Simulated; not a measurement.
Input and output of a self-consistent single point for Sn (I4_1/amd, 2 atoms in the cell) (unnamed code)

Method: PBE, PAW files (plane waves; the unnamed code).

The input file:

Unnamed-code input:
```yaml
# Sn
crystal:
  lattice:
    - [-2.91500000, 2.91500000, 1.59000000]
    - [2.91500000, -2.91500000, 1.59000000]
    - [2.91500000, 2.91500000, -1.59000000]
  atoms:
    - { symbol: Sn, position: [0.25000000, 0.75000000, 0.50000000] }
    - { symbol: Sn, position: [0.00000000, 0.00000000, 0.00000000] }
kpoints:
  mp_grid: { grid: [8, 8, 8] }
hamiltonian:
  xc: pbe
  pseudopotentials: { paw: { folder: ./paw }, kind: paw }
scf:
  occupations: { method: gaussian, width: 0.1 eV }
output:
  forces: true
  eigenvalues: true
  stress: true
```

Output (repeated stretches shortened):

```
WARN basis.ecutwfc = 420 eV, the default
Pseudopotentials: kind: paw
Pseudopotential: Sn, paw, valence charge 14
Crystal: 2 atoms, lattice volume = 54.042 Å³
Basis set: ecut = 420 eV, 1061 PW (Γ), exchange–correlation on 60×60×60 points (8 copies of the dense FFT grid, shifted against one another)
Bands: 18, of which v1, the nominal top of the filled ones, is band 14 counted from 1 (13 counted from 0)
Symmetry: 16 space group operations
Space group: I41/amd (ITA 141), of the structure as read, at distance tolerance 3.8e-5 Å
k-points: 59 of 512
Initial density: superposition of atomic densities (chi_scale 0.1, normalization cell)
Initial wavefunctions: pseudopotential atomic-orbital guess
Eigensolver: davidson
Functional: x = pbe(κ = 0.804, μ = 0.2195149727645171), c = pbe(β = 0.06672455060314922)
SCF iter   1: F=—  HF=-12048.471017 eV  |F-HF|=—  |Δ(HF+E_count)|=         —  Δρ=1.40e-2  dr2=9.46e-2  ethr=3.10e-3  ⟨swp⟩=6.1  Hψ=5567  notcnv=0
all-band conjugate gradients solve this SCF's bands
preconditioner: auto → Kerker (q_TF=auto, 2.445 Å⁻¹)
SCF iter   2: F=—  HF=-12048.461438 eV  |F-HF|=—  |Δ(HF+E_count)|=   9.58e-3  Δρ=9.23e-3  dr2=3.86e-2  ethr=3.38e-4  ⟨swp⟩=1.3  Hψ=1567  notcnv=0  defer=1
SCF iter   3: F=—  HF=-12048.461630 eV  |F-HF|=—  |Δ(HF+E_count)|=   1.92e-4  Δρ=1.27e-3  dr2=6.14e-4  ethr=1.38e-4  ⟨swp⟩=2.1  Hψ=1882  notcnv=0  defer=2
SCF iter   4: F=—  HF=-12048.461821 eV  |F-HF|=—  |Δ(HF+E_count)|=   1.91e-4  Δρ=2.02e-4  dr2=1.57e-5  ethr=2.19e-6  ⟨swp⟩=2.0  Hψ=1496  notcnv=0  defer=2
SCF iter   5: F=—  HF=-12048.461844 eV  |F-HF|=—  |Δ(HF+E_count)|=   2.28e-5  Δρ=9.39e-5  dr2=5.25e-6  ethr=5.61e-8  ⟨swp⟩=2.0  Hψ=1881  notcnv=0  defer=2
SCF iter   6: F=—  HF=-12048.461841 eV  |F-HF|=—  |Δ(HF+E_count)|=   3.07e-6  Δρ=2.35e-5  dr2=4.94e-7  ethr=1.88e-8  ⟨swp⟩=2.0  Hψ=1845  notcnv=0  defer=2
SCF iter   7: F=-12048.461841 eV  HF=-12048.461841 eV  |F-HF|=2.01e-9  |Δ(HF+E_count)|=   1.01e-7  Δρ=3.89e-6  dr2=1.03e-8  ethr=3.57e-10  ⟨swp⟩=6.6  Hψ=5065  notcnv=0
SCF 1 converged in 7 iterations: F = -12048.461841 eV  dr2 = 1.03e-8
SCF converged after 7 iterations
Free energy (F): -12048.461841 eV
Harris-Foulkes:  -12048.461841 eV  (|F-HF|=2.01e-9)
Internal energy: -12048.456444 eV  (E = F + TS)
E sigma→0 (E₀):  -12048.459143 eV
Entropy (-TS):   -0.005396 eV (-2.698 meV/atom)
Fermi energy:    10.851586 eV
--- Per-component energies (eV) ---
  E_band       = -160.539109
  E_kinetic    = 335.382768
  E_local      = -2011.716869  (includes V_loc(G=0)·N_el)
  E_nonlocal   = 289.841444
  E_hartree    = 1016.490570
  E_xc         = -251.660750
  E_vxc        = -160.413569  (∫ρ·V_xc dr)
  E_paw        = -8738.515603  (= ΣΔE_a)
  E_vpaw       = -646.611490  (= ΣTr[D̂ρ^β])
  E_aug_tail   = 0.000592  (compensation charges beyond the density's cutoff)
  E_ewald      = -2688.278596
  E_smearing   = -0.005396  (= −TS)
  E_closure    = -0.000000  (closes the sum)
  Σ components = -12048.461841   (vs F -12048.461841, Δ=0.00e0)
--- Forces (eV/Å), atoms counted from 1 ---
  atom   1  Sn    -0.00000000     0.00000000     0.00000000
  atom   2  Sn    -0.00000000     0.00000000     0.00000000
  max |Σ_I F_I| component: 3.47e-17 eV/Å
--- Stress (GPa, compression-positive) ---
        2.204662       0.000000      -0.000000
        0.000000       2.204662       0.000000
        0.000000      -0.000000       3.721051
  P = ⅓ Tr σ = 2.7101 GPa (27.101 kbar)
  The stress holds the Pulay correction. Without it, at fixed plane waves, as pw.x and ABINIT print it: P = 2.6997 GPa
--- Band table (eV; the first three rows and the last of 59) ---
  k-point 0: bands = ["-10.7981", "-10.7042", "-10.6713", "-10.6488", "-10.5016", "-10.5016", "-10.4905", "-10.4905", "-10.4067", "-10.2950", "-0.2937", "7.2678", "8.8855", "8.8855", "13.8398", "17.1333", "17.1333", "17.7314"]
  k-point 1: bands = ["-10.7850", "-10.7066", "-10.6606", "-10.6568", "-10.5081", "-10.4943", "-10.4870", "-10.4857", "-10.4144", "-10.3081", "-0.1522", "6.2214", "9.0539", "9.6638", "14.4949", "16.0134", "16.3953", "17.6388"]
  k-point 2: bands = ["-10.7475", "-10.7112", "-10.6759", "-10.6293", "-10.5296", "-10.4815", "-10.4789", "-10.4717", "-10.4352", "-10.3421", "0.2723", "4.6589", "9.5533", "10.5993", "14.3813", "15.0155", "16.2787", "17.2630"]
  k-point 58: bands = ["-10.7192", "-10.7192", "-10.5264", "-10.5264", "-10.5183", "-10.5183", "-10.4986", "-10.4986", "-10.4859", "-10.4859", "3.3182", "3.3182", "6.0380", "6.0380", "15.9046", "15.9046", "20.3291", "20.3291"]
```

The run converged in 7 iterations.

The starting cell has typed, rounded lattice constants, without a prior relaxation at this level. The unnamed code's pressure includes its estimate of the finite-basis (Pulay) stress.
